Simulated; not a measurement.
The parent structure is ZrN in the rock salt structure (space group Fm-3m, No. 225; a = 4.595 Å; relaxed with 0.1 eV smearing). Axes: x, y, z lie along the cube axes.

(Cell as relaxed with PBE.)

Levels (PAW): PBE (420 eV, without spin-orbit coupling); r2SCAN (500 eV, no spin-orbit coupling).

Each level relaxes its own structure.

```csv
base,PBE,r2SCAN
volume per atom,12.13 Å³,12.06 Å³
lattice parameter a,459.5 pm,458.6 pm
band gap,zero,zero
```

Modification: compressive biaxial strain of 1.04 % in the plane normal to [001], as in epitaxy on a mismatched substrate; the out-of-plane cell vector and the atoms relax.

| quantity | PBE | r2SCAN |
|---|---|---|
| out-of-plane strain | +0.44 % | +0.45 % |
| mean in-plane stress (compression positive) | +6.6 GPa | +6.9 GPa |
| energy relative to the base (free energy F) | +5.1 meV/atom | +5.3 meV/atom |

PBE's in-plane stress lies 0.3 GPa below r2SCAN's. Neither level is exact; r2SCAN is the comparison here, not a measurement.

No phonon test of stability was made. The final runs are not spin-polarised. An odd electron count without spin: ZrN.
